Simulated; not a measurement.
Functionals compared on O on monolayer 1H MoS2, one in a 3x3 cell, started at the site 'over Mo at depth 1.6 Å', in the program (plane waves, PAW). The structure was relaxed with PBE, in which the O left its starting site and ended bonded to one S (1.58 Å) and one Mo (2.16 Å). This is a local minimum, not necessarily the most stable site for O. The other rows are single points on it, each with its references at the same level. Cutoff 420 eV (500 eV for r2SCAN). The points keep PBE's geometry, so relaxation under each other functional is left out. All four rows used the mesh 2x2x1.

Slab: 28 atoms; k 2x2x1, smearing 0.01 eV, dipole-corrected; 1 atoms held, the rest relaxed; no symmetry held; spin-polarised, no spin-orbit, no U, no dispersion correction. The starting moment vanished. These notes are the PBE run's. r2SCAN: The program's check for a lower electronic state was not made. HSE06: The program's check for a lower electronic state was not made. Adsorption energies are against ½ O2(g). A negative adsorption energy means that the adsorbate is more stable on the surface than in its reference.

```
functional  adsorption energy (eV)  magnetic moment of the cell (μB)
----------  ----------------------  --------------------------------
PBE                           0.90                              0.00
RPBE                          1.22                              0.00
r2SCAN                        0.95                              0.00
HSE06                            …                              0.00
```

**Question.** Fill in the missing entries.

**Answer.** 
- HSE06, adsorption energy (eV): 1.09

The program is a quantum-chemistry and plane-wave code.
